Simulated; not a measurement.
Effect of Li interstitial (started 2.08 Å from the nearest host atom) on TiS2

The parent structure is a 27-atom supercell of TiS₂ in the CdI2 type structure (space group P-3m1, No. 164; a = 3.298 Å, c = 5.340 Å; layered, stacked along the Cartesian z axis) at its relaxed geometry.

Now apply this change: a neutral Li interstitial (started 2.08 Å from the nearest host atom), atoms relaxed at fixed cell, starting from a slightly rattled geometry.

Calculations: PBEsol-D3(BJ)/PAW, no SOC. Γ-centred 6×4×4 mesh, Fermi–Dirac width 0.05 eV.

- Pressure = 1.6 GPa (base 0.0 GPa)
- Largest displacement of a host atom from its site in the perfect cell = 0.08 Å
- Final site of the added atom = 6 S at 2.30–2.32 Å (octahedral)

In so small a cell the defect repeats every few ångströms: this is an ordered compound, not a dilute defect. All final runs are without spin polarisation. The defect cell is not spin-polarised.
